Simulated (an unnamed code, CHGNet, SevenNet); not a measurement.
**Lattice constant a of GeF₄ (I-43m, No. 217, 5 atoms in the primitive cell, a of the conventional cubic cell; start mp-9816) at several levels of theory**

No measured value is used here.

```
level (code)          value (Å)
-------------------  ----------
CHGNet 0.3.0              5.427
SevenNet-0                5.577
SevenNet-l3i5             5.628
PBEsol (unnamed code)      (withheld)
PBE-D3(BJ) (unnamed code)       5.594
```

**Question.** Complete the blanks.

**Answer.** 
- PBEsol (unnamed code), value (Å): 5.638

CHGNet 0.3.0, SevenNet-0, SevenNet-l3i5, PBEsol, PBE-D3(BJ): the relaxation could not lower the start's symmetry, so the cell can be a saddle point above a distorted one. K meshes differ between the levels. The unnamed code's density-functional and Hartree–Fock values are scalar-relativistic unless marked +SOC, with PAW data made under PBE.

Machine-learned potentials (CHGNet 0.3.0, SevenNet-0, SevenNet-l3i5) are trained on DFT data: a solid inside that data is no test of them.

A start named mp-… is a Materials Project structure, which need not be a measured phase.
